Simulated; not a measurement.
Consider AlNi in the CsCl type structure (space group Pm-3m, No. 221; a = 2.893 Å; non-magnetic). Axes: x, y, z lie along the cube axes.

Computed with Kohn–Sham DFT with the PBE functional, run with PAW and 420 eV plane waves, scalar-relativistic without spin-orbit coupling.

Before the change:

The shortest interatomic distance is 2.505 Å and the pressure comes out as 0.0 GPa.

The change: strain tensor (xx, yy, zz, yz, xz, xy) = (+1.38, −2.30, +1.20, −0.72, +0.43, −0.29) %; the atoms relax in the strained cell.

Task: Estimate the effect on the energy relative to the base.

Result: The energy rises by 4.2 meV/atom.

Task: How does this affect the shortest interatomic distance?

Result: The shortest interatomic distance shrinks by 0.0117 Å to 2.494 Å.

Task: Predict the new pressure.

Result: The pressure (mean of the normal stresses, compression positive) goes from zero to -0.2 GPa.

Without a gap, meshes like the base's 16×16×16 leave anisotropic stresses uncertain by several tenths of a GPa, and small strain energies with them. No phonon test of stability was made. Seeded moments were not kept for the base. All final runs are without spin polarisation.
